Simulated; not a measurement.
A run: La2O3 with a change (O → S); Kohn–Sham DFT with the PBE functional, run with PAW and 420 eV plane waves, no SOC.

Input:

Input:
```yaml
crystal:
  lattice:
    - [4.6536871466, 0, 0]
    - [-2.3268435733, 4.0302112903, 0]
    - [0, 0, 7.1692181491]
  atoms:
    - { symbol: La, position: [0.3333333333, 0.6666666667, 0.2404312958] }
    - { symbol: La, position: [0.6666666667, 0.3333333333, 0.7595687042] }
    - { symbol: S, position: [0, 0, 0] }
    - { symbol: S, position: [0.3333333333, 0.6666666667, 0.6473819104] }
    - { symbol: S, position: [0.6666666667, 0.3333333333, 0.3526180896] }
basis: { ecutwfc: 420, ecutrho_ratio: 4, xc_grid: 2, fft_grid_basis: typed }
kpoints: { mp_grid: { grid: [8, 8, 5] } }
hamiltonian:
  xc: pbe
  dispersion: none
  pseudopotentials: { kind: paw }
scf: { occupations: { method: fermi_dirac, width: 0.05 }, convergence: { dr2_threshold: 0.0000000005 } }
output: { forces: true, stress: true }
checkpoint: { write: state.ck, write_every: 1000 }
```

Output (explanatory and most iteration lines left out):

```
Pseudopotential: La, paw, valence charge 11
Pseudopotential: S, paw, valence charge 6
Crystal: 5 atoms, lattice volume = 134.461 Å³
Basis set: ecut = 420 eV, 2657 PW (Γ), exchange–correlation on 64×64×96 points (8 copies of the dense FFT grid, shifted against one another)
Bands: 25, of which v1, the nominal top of the filled ones, is band 20 counted from 1 (19 counted from 0)
Symmetry: 12 space group operations
Space group: P-3m1 (ITA 164), of the structure as read, at distance tolerance 5.1e-5 Å
k-points: 40 of 320
Functional: x = pbe(κ = 0.804, μ = 0.2195149727645171), c = pbe(β = 0.06672455060314922)
SCF iter   1: F=—  HF=-15217.167642 eV  |F-HF|=—  |Δ(HF+E_count)|=         —  Δρ=2.75e-3  dr2=4.41e-3  ethr=1.77e-3  ⟨swp⟩=7.3  Hψ=4870  notcnv=0
SCF iter   2: F=—  HF=-15217.164177 eV  |F-HF|=—  |Δ(HF+E_count)|=   3.47e-3  Δρ=1.55e-3  dr2=1.35e-3  ethr=1.10e-5  ⟨swp⟩=3.0  Hψ=2380  notcnv=0  defer=15
SCF 1 converged in 9 iterations: F = -15217.167179 eV  dr2 = 1.62e-10
SCF converged after 9 iterations
Free energy (F): -15217.167179 eV
Internal energy: -15217.167179 eV  (E = F + TS)
E sigma→0 (E₀):  -15217.167179 eV
Fermi energy:    8.635032 eV
--- Forces (eV/Å), atoms counted from 1 ---
  atom   1  La    -0.00000000    -0.00000000    -0.00004231
  atom   2  La     0.00000000     0.00000000     0.00004231
  atom   3  S     -0.00000000    -0.00000000     0.00000000
  atom   4  S     -0.00000000    -0.00000000    -0.00012690
  atom   5  S     -0.00000000     0.00000000     0.00012690
--- Stress (GPa, compression-positive) ---
       -0.005226       0.000000       0.000000
        0.000000      -0.005226       0.000000
        0.000000       0.000000      -0.008465
  P = ⅓ Tr σ = -0.0063 GPa (-0.063 kbar)
```

Whether these cells are dynamically stable was not tested. The cell was made from La2O3 by this change: O → S; the result is a hypothetical phase, not in the database extracts checked.
